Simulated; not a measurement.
We consider HfS3 (P2₁/m, No. 11, 8 atoms in the cell), described by LDA (plane waves, PAW).

Settings: plane-wave cutoff 520 eV, 8×10×4 k mesh (along the axes of the cell as run), Fermi–Dirac smearing 0.01 eV, scalar-relativistic PAW data made under PBE.

Cell (relaxed with PBEsol):

```cif
data_Hf2S6
_chemical_formula_sum 'Hf2 S6'
_space_group_name_H-M_alt 'P 1'
_space_group_IT_number 1
_cell_length_a 5.03855
_cell_length_b 3.56742
_cell_length_c 9.08217
_cell_angle_alpha 90.000
_cell_angle_beta 97.143
_cell_angle_gamma 90.000
loop_
_space_group_symop_operation_xyz
  'x, y, z'
loop_
_atom_site_label
_atom_site_type_symbol
_atom_site_fract_x
_atom_site_fract_y
_atom_site_fract_z
_atom_site_occupancy
Hf1 Hf 0.28417 0.75000 0.65259 1
Hf2 Hf 0.71583 0.25000 0.34741 1
S1 S 0.88511 0.75000 0.17661 1
S2 S 0.11489 0.25000 0.82339 1
S3 S 0.23805 0.25000 0.44668 1
S4 S 0.76195 0.75000 0.55332 1
S5 S 0.53007 0.25000 0.82370 1
S6 S 0.46993 0.75000 0.17630 1
```

Estimate the band gap, smallest direct gap on the k points sampled and Γ–Γ gap that the calculation returns.


* **band gap**: 0.83 eV
* **smallest direct gap on the k points sampled**: 0.98 eV
* **Γ–Γ gap**: 1.02 eV

Note: cell and atoms aren't relaxed at this level (largest force component 0.11 eV/Å, pressure -2.5 GPa).

Spin–orbit coupling is not included.

Static lattice: no zero-point or thermal effects.

It cost roughly 3 core-minutes of CPU time.

The program is a quantum-chemistry and plane-wave code.
